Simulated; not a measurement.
Step 1 of the relaxation of Cu vacancy + Re on the Cu site in fcc Cu, charge 0: positions (Å) and forces (eV/Å). Level of theory: PBE, PAW (plane waves to 420 eV). 6×6×6 shifted k-points, no spin polarisation. The relaxation began from host sites. No random moves were made, so the site's symmetry is held.

```
31
Lattice="7.2600 0.0000 0.0000 0.0000 7.2600 0.0000 0.0000 0.0000 7.2600" Properties=species:S:1:pos:R:3:forces:R:3 pbc="T T T"
Re     0.0000     1.8150     1.8150    0.0000   -0.3542   -0.3542
Cu     1.8150     0.0000     1.8150   -0.0761   -0.0994   -0.1729
Cu     1.8150     1.8150     0.0000   -0.0761   -0.1729   -0.0994
Cu     0.0000     0.0000     3.6300    0.0000   -0.1845    0.0488
Cu     0.0000     1.8150     5.4450    0.0000   -0.1550    0.2023
Cu     1.8150     0.0000     5.4450   -0.1016   -0.0037    0.1330
Cu     1.8150     1.8150     3.6300    0.1244    0.0056    0.1975
Cu     0.0000     3.6300     0.0000    0.0000    0.0488   -0.1845
Cu     0.0000     5.4450     1.8150    0.0000    0.2023   -0.1550
Cu     1.8150     3.6300     1.8150    0.1244    0.1975    0.0056
Cu     1.8150     5.4450     0.0000   -0.1016    0.1330   -0.0037
Cu     0.0000     3.6300     3.6300    0.0000    0.0431    0.0431
Cu     0.0000     5.4450     5.4450    0.0000    0.1045    0.1045
Cu     1.8150     3.6300     5.4450    0.0103    0.0309    0.0503
Cu     1.8150     5.4450     3.6300    0.0103    0.0503    0.0309
Cu     3.6300     0.0000     0.0000    0.0000   -0.0151   -0.0151
Cu     3.6300     1.8150     1.8150    0.0000   -0.0134   -0.0134
Cu     5.4450     0.0000     1.8150    0.0761   -0.0994   -0.1729
Cu     5.4450     1.8150     0.0000    0.0761   -0.1729   -0.0994
Cu     3.6300     0.0000     3.6300    0.0000   -0.0059    0.0151
Cu     3.6300     1.8150     5.4450    0.0000   -0.0173    0.0156
Cu     5.4450     0.0000     5.4450    0.1016   -0.0037    0.1330
Cu     5.4450     1.8150     3.6300   -0.1244    0.0056    0.1975
Cu     3.6300     3.6300     0.0000    0.0000    0.0151   -0.0059
Cu     3.6300     5.4450     1.8150    0.0000    0.0156   -0.0173
Cu     5.4450     3.6300     1.8150   -0.1244    0.1975    0.0056
Cu     5.4450     5.4450     0.0000    0.1016    0.1330   -0.0037
Cu     3.6300     3.6300     3.6300    0.0000    0.0104    0.0104
Cu     3.6300     5.4450     5.4450    0.0000    0.0230    0.0230
Cu     5.4450     3.6300     5.4450   -0.0103    0.0309    0.0503
Cu     5.4450     5.4450     3.6300   -0.0103    0.0503    0.0309
```

The cell's energy here lies 0.058 eV above the relaxed end, reached after 4 steps.
